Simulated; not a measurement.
Output of an unnamed-code run (abridged):

```
WARN dft: RAYON_NUM_THREADS=1 ignored (pool sized by the plan → 1); use --threads N
Pseudopotentials: kind: paw
Pseudopotential: Na, paw, valence charge 9
Pseudopotential: Ni, paw, valence charge 18
Pseudopotential: O, paw, valence charge 6
Crystal: 4 atoms, lattice volume = 38.315 Å³
Basis set: ecut = 420.4159175005146 eV, 735 PW (Γ)
Bands: 25, of which v1, the nominal top of the filled ones, is band 20 counted from 1 (19 counted from 0)
Symmetry: 4 space group operations
Space group: C2/m (ITA 12), of the structure as read, at distance tolerance 3.4e-5 Å
Magnetic group: BNS 12.58 (UNI 65), of the structure as read, at distance tolerance 3.4e-5 Å
k-points: 141 of 500
PAW frozen core: Na, regenerated for the run's functional, and the local potential with it
PAW frozen core: Ni, regenerated for the run's functional, and the local potential with it
PAW frozen core: O, regenerated for the run's functional, and the local potential with it
Initial density: superposition of atomic densities (chi_scale 0.1, normalization cell, long waves kept (reshape's long-wave potential 0.10 eV rms))
Starting moments: Σ|m| = 2 μB on 1 of 4 sites
Initial wavefunctions: pseudopotential atomic-orbital guess
Eigensolver: davidson
Functional: x = slater, c = lda
SCF iter   1: F=—  HF=-8350.255756 eV  |F-HF|=—  |Δ(HF+E_count)|=         —  Δρ=1.58e-1 (↑7.42e-2 ↓1.58e-1)  dr2=5.74e0  dr2_m=3.21e0  M=0.886 μB ∫|m|=0.895 μB  β_m=0.30  ethr=3.10e-3  ⟨swp⟩=5.0  Hψ=27488  notcnv=0
Mixer restart at iter 1: flushing history
all-band conjugate gradients solve this SCF's bands
preconditioner: auto → Kerker (q_TF=auto, 2.736 Å⁻¹)
spin=Collinear: Kerker preconditioning applied to the charge; magnetization (m = ρ↑ − ρ↓) channel mixes plain (no charge-response kernel on spin).
SCF iter   2: F=—  HF=-8350.270693 eV  |F-HF|=—  |Δ(HF+E_count)|=   1.49e-2  Δρ=7.91e-2 (↑6.41e-2 ↓7.91e-2)  dr2=1.29e0  dr2_m=1.29e0  M=0.998 μB ∫|m|=1.007 μB  β_m=0.46  ethr=3.10e-3  ⟨swp⟩=3.2  Hψ=14550  notcnv=0  defer=200
preconditioner: auto → none
SCF iter   3: F=—  HF=-8350.278928 eV  |F-HF|=—  |Δ(HF+E_count)|=   8.24e-3  Δρ=8.99e-2 (↑1.96e-2 ↓8.99e-2)  dr2=3.49e0  dr2_m=5.28e-1  M=0.883 μB ∫|m|=0.894 μB  β_m=0.38  ethr=3.10e-3  ⟨swp⟩=2.9  Hψ=14512  notcnv=0  defer=198
SCF iter   4: F=—  HF=-8350.176172 eV  |F-HF|=—  |Δ(HF+E_count)|=   1.03e-1  Δρ=1.12e-2 (↑1.12e-2 ↓6.16e-3)  dr2=2.96e-2  dr2_m=9.46e-3  M=0.999 μB ∫|m|=1.014 μB  β_m=0.48  ethr=3.10e-3  ⟨swp⟩=3.3  Hψ=14422  notcnv=0  defer=190
SCF iter   5: F=—  HF=-8350.156955 eV  |F-HF|=—  |Δ(HF+E_count)|=         —  Δρ=3.50e-3 (↑3.50e-3 ↓2.29e-3)  dr2=3.59e-3  dr2_m=9.19e-4  M=0.999 μB ∫|m|=1.016 μB  β_m=0.48  ethr=7.60e-5  ⟨swp⟩=2.7  Hψ=15943  notcnv=0  defer=196
Mixer restart at iter 5: flushing history
SCF iter   6: F=—  HF=-8350.158716 eV  |F-HF|=—  |Δ(HF+E_count)|=   1.76e-3  Δρ=1.66e-3 (↑1.38e-3 ↓1.66e-3)  dr2=8.94e-4  dr2_m=2.85e-4  M=1.000 μB ∫|m|=1.017 μB  β_m=0.69  ethr=9.20e-6  ⟨swp⟩=2.0  Hψ=11554  notcnv=0  defer=196
SCF iter   7: F=—  HF=-8350.160412 eV  |F-HF|=—  |Δ(HF+E_count)|=   1.70e-3  Δρ=1.04e-3 (↑1.04e-3 ↓8.53e-4)  dr2=1.07e-3  dr2_m=2.36e-5  M=1.000 μB ∫|m|=1.018 μB  β_m=0.60  ethr=2.29e-6  ⟨swp⟩=2.1  Hψ=13929  notcnv=0  defer=196
SCF iter   8: F=—  HF=-8350.160233 eV  |F-HF|=—  |Δ(HF+E_count)|=   1.79e-4  Δρ=1.28e-3 (↑9.33e-4 ↓1.28e-3)  dr2=1.31e-3  dr2_m=1.97e-5  M=1.000 μB ∫|m|=1.019 μB  β_m=0.45  ethr=2.29e-6  ⟨swp⟩=2.0  Hψ=13880  notcnv=0  defer=196
SCF iter   9: F=—  HF=-8350.160122 eV  |F-HF|=—  |Δ(HF+E_count)|=   1.11e-4  Δρ=4.50e-4 (↑2.81e-4 ↓4.50e-4)  dr2=1.46e-4  dr2_m=4.67e-6  M=1.000 μB ∫|m|=1.019 μB  β_m=0.61  ethr=2.29e-6  ⟨swp⟩=2.0  Hψ=8456  notcnv=0  defer=196
SCF iter  10: F=—  HF=-8350.160105 eV  |F-HF|=—  |Δ(HF+E_count)|=   1.77e-5  Δρ=7.20e-5 (↑3.57e-5 ↓7.20e-5)  dr2=2.54e-6  dr2_m=2.15e-7  M=1.000 μB ∫|m|=1.019 μB  β_m=0.73  ethr=3.75e-7  ⟨swp⟩=2.0  Hψ=8049  notcnv=0  defer=196
SCF iter  11: F=—  HF=-8350.160104 eV  |F-HF|=—  |Δ(HF+E_count)|=   1.69e-7  Δρ=7.11e-6 (↑7.11e-6 ↓5.89e-6)  dr2=4.56e-8  dr2_m=1.01e-8  M=1.000 μB ∫|m|=1.019 μB  β_m=0.64  ethr=6.50e-9  ⟨swp⟩=2.0  Hψ=10242  notcnv=0  defer=196
SCF iter  12: F=—  HF=-8350.160104 eV  |F-HF|=—  |Δ(HF+E_count)|=   1.84e-9  Δρ=3.54e-6 (↑2.60e-6 ↓3.54e-6)  dr2=7.33e-9  dr2_m=1.49e-9  M=1.000 μB ∫|m|=1.019 μB  β_m=0.78  ethr=1.17e-10  ⟨swp⟩=2.0  Hψ=9764  notcnv=0  defer=196
SCF iter  13: F=-8350.160104 eV  HF=-8350.160104 eV  |F-HF|=2.26e-10  |Δ(HF+E_count)|=   1.45e-9  Δρ=5.09e-7 (↑4.44e-7 ↓5.09e-7)  dr2=2.28e-10  dr2_m=2.30e-11  M=1.000 μB ∫|m|=1.019 μB  ethr=1.88e-11  ⟨swp⟩=5.8  Hψ=24423  notcnv=0
SCF 1 converged in 13 iterations: F = -8350.160104 eV  dr2 = 2.28e-10
SCF converged after 13 iterations
Magnetization: 0.9997 μB (19.9999 up, 19.0001 down)
Absolute magnetization: 1.0186 μB (∫|ρ↑−ρ↓|, with the PAW one-centre terms)
Spin contamination: 0.0036 ħ² per cell (⟨S²⟩ above its minimum at these occupations)
Per-site moments (μB) at R_I (Å): [(0.004498113717032296, 0.9452735318569674), (0.6709520802412571, 0.7796186883750305), (0.1318531459634977, 0.7796186883750305), (0.13185314596349773, 0.7796186883750305)]
Free energy (F): -8350.160104 eV
Harris-Foulkes:  -8350.160104 eV  (|F-HF|=2.26e-10)
Internal energy: -8350.159505 eV  (E = F + TS)
E sigma→0 (E₀):  -8350.159804 eV
Entropy (-TS):   -0.000600 eV (-0.150 meV/atom)
Fermi energy:    10.198617 eV
--- Per-component energies (eV) ---
  E_band       = -574.596674
  E_kinetic    = 747.715831
  E_local      = -6183.108013  (includes V_loc(G=0)·N_el)
  E_nonlocal   = 853.066628
  E_hartree    = 2491.022530
  E_xc         = -267.668934
  E_vxc        = -345.522117  (∫ρ·V_xc dr)
  E_paw        = -2096.401283  (= ΣΔE_a)
  E_vpaw       = -628.800050  (= ΣTr[D̂ρ^β])
  E_aug_tail   = 0.004993  (compensation charges beyond the density's cutoff)
  E_ewald      = -3895.560111
  E_core_change = 0.768853  (= ΣΔE_core)
  E_smearing   = -0.000600  (= −TS)
  E_closure    = 0.000000  (closes the sum)
  Σ components = -8350.160104   (vs F -8350.160104, Δ=0.00e0)
--- Forces (eV/Å), atoms counted from 1 ---
  atom   1  Na     0.00000000     0.00000000     0.00000000
  atom   2  Ni     0.00000000     0.00000000     0.00000000
  atom   3  O      0.08893053     0.00000000     0.42428655
  atom   4  O     -0.08893053     0.00000000    -0.42428655
  max |Σ_I F_I| component: 0.00e0 eV/Å
--- Stress (GPa, compression-positive) ---
       -3.497613       0.000000      -0.756485
        0.000000      -5.054331       0.000000
       -0.756488       0.000000      -6.024652
  P = ⅓ Tr σ = -4.8589 GPa (-48.589 kbar)
  The stress holds the Pulay correction. Without it, at fixed plane waves, as pw.x and ABINIT print it: P = -5.7765 GPa
--- Band table (eV; the first three rows and the last of 282) ---
  k-point 0 ↑: bands = ["-93.6393", "-54.5905", "-54.5474", "-54.1346", "-40.1951", "-12.8320", "-12.6133", "-12.5927", "-9.5299", "-7.6684", "3.1998", "4.2383", "4.5899", "7.4715", "7.6002", "7.7052", "7.7572", "7.8881", "8.5579", "10.2619", [...]
  k-point 1 ↑: bands = ["-93.6393", "-54.5905", "-54.5474", "-54.1346", "-40.1951", "-12.8474", "-12.6133", "-12.5927", "-9.4366", "-7.7688", "3.4062", "4.2449", "4.6028", "7.1226", "7.5000", "7.6819", "7.7578", "7.8506", "8.6427", "10.2871", [...]
  k-point 2 ↑: bands = ["-93.6393", "-54.5905", "-54.5474", "-54.1346", "-40.1951", "-12.8716", "-12.6133", "-12.5928", "-9.2597", "-7.9571", "3.8236", "4.2559", "4.6351", "6.4040", "7.4977", "7.6453", "7.7587", "7.8043", "8.7009", "10.3243", [...]
  k-point 140 ↓: bands = ["-92.7901", "-53.9140", "-53.8974", "-53.0198", "-40.1632", "-12.9355", "-12.6793", "-12.6331", "-7.9286", "-7.7229", "3.2791", "4.3883", "4.8235", "5.5978", "6.8849", "6.9302", "8.4157", "8.6981", "9.0795", "10.7489", [...]
```

The structure:

```xyz
4
Lattice="2.6494 -1.4057 0.0000 2.6494 1.4057 0.0000 -1.9497 0.0000 5.1441" Properties=species:S:1:pos:R:3 pbc="T T T"
Na     1.6745     0.0000     2.5720
Ni     0.0000     0.0000     0.0000
O     -0.0536     0.0000     4.1298
O      3.4026     0.0000     1.0143
```
Moments meant for the start (each program seeds them in its own way; μB, in the order of the atoms Na Ni O O): 0.0 2.0 0.0 0.0.

Q: What input produced this log?

A: Other spellings and defaults could give the same log, and not every line can be read from it. The input that was run (DFT, LDA (PW92), plane waves, default PAW files made with PBE):

Unnamed-code input:
```yaml
# NaNiO2
crystal:
  lattice:
    - [2.64937200, -1.40566600, 0.00000000]
    - [2.64937200, 1.40566600, 0.00000000]
    - [-1.94969500, 0.00000000, 5.14409700]
  atoms:
    - { symbol: Na, position_ang: [1.67452450, 0.00000000, 2.57204850] }
    - { symbol: Ni, position_ang: [0.00000000, 0.00000000, 0.00000000], spin: 2.0 }
    - { symbol: O, position_ang: [-0.05359496, -0.00000000, 4.12983539] }
    - { symbol: O, position_ang: [3.40264396, 0.00000000, 1.01426161] }
basis:
  ecutwfc: 30.9 Ry
kpoints:
  mp_grid: { grid: [10, 10, 5] }
hamiltonian:
  xc: lda
  pseudopotentials: { kind: paw }
magnetization:
  spin_polarized: true
scf:
  occupations: { method: fermi_dirac, width: 0.0015 Ry }
output:
  forces: true
  eigenvalues: true
  stress: true
```

The starting cell comes from a database of computed structures (which also holds hypothetical and non-ambient phases and stackings), without a prior relaxation at this level. Its lattice was rescaled by up to half a per cent. With one magnetic atom in the cell only a parallel order is possible. With a pressure of about -5 GPa the cell is away from its equilibrium volume at this level. The unnamed code's pressure includes its estimate of the finite-basis (Pulay) stress. Without the estimate this run gives -5.78 GPa.

The unnamed code is a first-principles code.
